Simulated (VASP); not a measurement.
**SrO: transverse stress against strain**

SrO (rock salt, Fm-3m, 16.915 Å³/atom and stress up to 0.08 GPa in the relaxed cell, cube axes along x, y and z) under a strain ε along a cube axis (axis z), the other axes held. PBEsol in VASP (plane waves, PAW), 600 eV, 10×10×10 Γ-centred mesh, Gaussian smearing 0.05 eV; ions are relaxed, or left where forces stay under 0.02 eV/Å, within the symmetry of each cell. Stress is positive for a compressed cell.

Here s stands for strain and y for stress xx.

| strain (%) | stress xx (GPa) |
|---|---|
| -1.50 | 0.66 |
| -1.00 | 0.41 |
| -0.50 | 0.16 |
| 0.00 | -0.08 |
| 0.50 | -0.32 |
| 1.00 | -0.55 |
| 1.50 | -0.78 |
| 3.00 | ? |

Fit y of the 7 rows that show it with a straight line. Means: s 0, y -0.071. About the means, the sum of products is -3.3600 and the sum of squares of s is 7.0000; the slope is their ratio. Least squares gives y = -0.071 - 0.4800·s. Residuals (row less fit): 0.011, 0.001, -0.009, -0.009, -0.009, 0.001, 0.011; standard error 0.010 (degrees of freedom: 5). The slope gives the elastic constant C12 = 48.0 ± 0.4 GPa (± standard error of the fit, which holds the terms cut off).

Task: Predict the withheld y at s = 3.00 from the fit, and compare with the calculation.

Result: y = -0.071 - 0.4800 × 3.0 = -1.511 GPa. The calculation gives -1.42 GPa, 0.091 GPa above the prediction (4.4 % of the range of y in the table). The row lies outside the fitted rows, so this is an extrapolation. From the scatter of the fitted rows alone, a prediction at this place has a standard error of 0.015 GPa, so the miss is 6.1 times that.

A polynomial of degree 2 through the 12 other runs of the series gives -1.42 there, so most of the miss is curvature that the fit leaves out. Rows are the converged runs of the series near zero and its far end, less any whose ions stayed unrelaxed beside relaxed ones; series whose fitted rows scatter by over a few per cent of the range, as at a crossing or softening among them, aren't shown in this form. Most that stay on the fit to the last digits aren't either.
